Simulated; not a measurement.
Surface dipole of H on the unreconstructed (111) surface of fcc Ag against coverage, at the site 'hollow Ag-Ag-Ag over Ag at depth 4.7 Å', the lowest in the largest cell among the sites where it stayed whole and in place in three cells or more (slabs this thin don't tell apart sites within some 0.05 eV). Each cell holds one H; the change of the work function counts from the clean slab in the same cell, the adsorption energy from ½ H2(g) (no zero-point or thermal terms).

Calculation: PBE (plane waves to 420 eV, PAW).

Slabs of 4 planes (7.1 Å), the lower half held, dipole-corrected, Fermi-Dirac smearing 0.1 eV, no spin-orbit coupling.

```
area an adsorbate A (Å²)  k-mesh  Δφ (eV)  E_ads (eV)  height (Å)  moment of the cell (μB)
------------------------  ------  -------  ----------  ----------  -----------------------
29.8                         6x6     0.07        0.25        0.88                  no spin
14.9                        6x12     0.20        0.23        0.86                  no spin
7.5                        12x12     0.47        0.26        0.80                  no spin
```

**Question.** Work out the dipole that each adsorbate adds along the outward normal, from the Helmholtz relation, and say how it changes with coverage.

**Answer.** A sheet of dipoles p at n = 1/A per area shifts the vacuum level, Δφ = −e n p/ε₀, so p = −ε₀ A Δφ/e with ε₀ = 0.005526 e/(V·Å) and 1 e·Å = 4.803 D. A = 29.8 Å²: p = -0.012 e·Å = -0.06 D. A = 14.9 Å²: p = -0.016 e·Å = -0.08 D. A = 7.5 Å²: p = -0.019 e·Å = -0.09 D. The dipole points into the surface at the lowest coverage (positive end inward, raising the work function) and reaches 169 % of that size in the densest layer.

Topping's model of dipoles that weaken each other is not fitted: it wants three cells n × n with a clear dipole that keeps its sign and shrinks with coverage.

Binding. From the thinnest to the densest layer E_ads moves by 0.01 eV: the two ends are alike, and the rows between don't fall in order. The k-meshes are equally dense in all three cells, but the slabs are thin, which leaves some hundredths of an eV open.
